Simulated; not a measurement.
Start from Sr in the fcc (Cu type) structure (space group Fm-3m, No. 225; a = 6.029 Å). Axes: x, y, z lie along the cube axes.

The values are results of PBE (PAW, no spin-orbit coupling), not measurements.

Strains are applied to the cell and any free atomic positions relax.

One change was made to it. Results:

```json
[
 {"quantity": "energy relative to the base (free energy F)", "base": "0 meV/atom", "after": "+1.4 meV/atom"},
 {"quantity": "pressure (mean of the normal stresses, compression positive)", "base": "0.0 GPa", "after": "0.0 GPa"},
 {"quantity": "shortest interatomic distance", "base": "8.056 bohr", "after": "7.941 bohr"}
]
```

Problem. What was done to the base?
A) tensor shear ε_xy = +0.29 %
B) tensor shear ε_xy = +0.57 %
C) tensor shear ε_xy = +1.43 %
D) tensor shear ε_xy = +1.14 %
E) tensor shear ε_xy = +0.86 %

Solution. C, tensor shear ε_xy = +1.43 %. For comparison, the shortest interatomic distance in the other runs: tensor shear ε_xy = +0.57 % gives 8.010 bohr; tensor shear ε_xy = +1.14 % gives 7.964 bohr; tensor shear ε_xy = +0.86 % gives 7.987 bohr; tensor shear ε_xy = +0.29 % gives 8.033 bohr.

Stability against distortions was not tested.
